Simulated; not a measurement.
An input (PBEsol (PAW; 420 eV plane waves; scalar-relativistic without spin-orbit coupling)):

Input:
```yaml
crystal:
  lattice:
    - [0, 2.1466827662, 2.1466827662]
    - [2.1269332848, 0, 2.1466827662]
    - [2.1269332848, 2.1466827662, 0]
  atoms:
    - { symbol: C, position: [0, 0, 0] }
    - { symbol: Ti, position: [0.5, 0.5, 0.5] }
basis: { ecutwfc: 420, ecutrho_ratio: 4, xc_grid: 2, fft_grid_basis: typed }
kpoints: { mp_grid: { grid: [23, 23, 23] } }
hamiltonian:
  xc: pbesol
  dispersion: none
  pseudopotentials: { kind: paw }
scf: { occupations: { method: fermi_dirac, width: 0.1 }, convergence: { dr2_threshold: 0.0000000002 } }
relax: { f_tol: 0.005, max_steps: 50 }
output: { forces: true, stress: true }
checkpoint: { write: state.ck, write_every: 1000 }
```

Task: Which set-up lines will the program print for symmetry, k-points, plane waves at Γ and bands?

Result: Space group I4/mmm (ITA 139) with 16 operations, k-points 936 of 12167, 379 plane waves at Γ, 12 bands.

Task: And the final pressure?

Result: 2.56 GPa (compression positive).

Each relaxation kept the symmetry of its starting cell; stability was not tested. Run without spin polarisation: TiC.
